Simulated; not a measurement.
## Bi, response to strain

Consider Bi (space group R-3m, No. 166; a = 4.472 Å, c = 11.265 Å (hexagonal axes); relaxed with 0.1 eV smearing). Axes: x lies along a and z along c of the hexagonal cell.

Strains are applied to the cell and any free atomic positions relax; under biaxial strain the out-of-plane vector relaxes too.

Calculations: PBEsol-D3(BJ), PAW, 420 eV (spin-orbit coupling left out).

Notes on the quantities. energy relative to the base: free energy F; pressure: mean of the normal stresses, compression positive.

```tsv
change	energy relative to the base	pressure	volume per atom
base	0 meV/atom	0.0 GPa	32.52 Å³
biaxial strain −4.80 %, plane normal [001], relaxed out of plane	+22 meV/atom	1.1 GPa	31.50 Å³
biaxial strain −4.39 %, plane normal [001], relaxed out of plane	+19 meV/atom	1.1 GPa	31.60 Å³
biaxial strain −3.28 %, plane normal [001], relaxed out of plane	+12 meV/atom	1.0 GPa	31.84 Å³
biaxial strain +3.97 %, plane normal [001], relaxed out of plane	+15 meV/atom	-0.5 GPa	32.16 Å³
isotropic strain +4.80 %	+84 meV/atom	-4.8 GPa	37.44 Å³
uniaxial strain ε_yy = +1.99 %	+3.1 meV/atom	-1.0 GPa	33.17 Å³
uniaxial strain ε_zz = +2.54 %	+3.4 meV/atom	-1.0 GPa	33.35 Å³
tensor shear ε_xz = −0.35 %	+0.1 meV/atom	0.0 GPa	32.52 Å³
tensor shear ε_yz = +1.61 %	+2.3 meV/atom	0.1 GPa	32.52 Å³
```

At +3.97 % biaxial strain the A7 distortion vanishes: the atoms relax to u = 0.25 along c (base: 0.240), where all six nearest neighbours are equally far. That row is thus a different structure, not an elastically stretched A7 crystal, and its volume is below the base's despite the in-plane stretch.

No phonon test of stability was made.
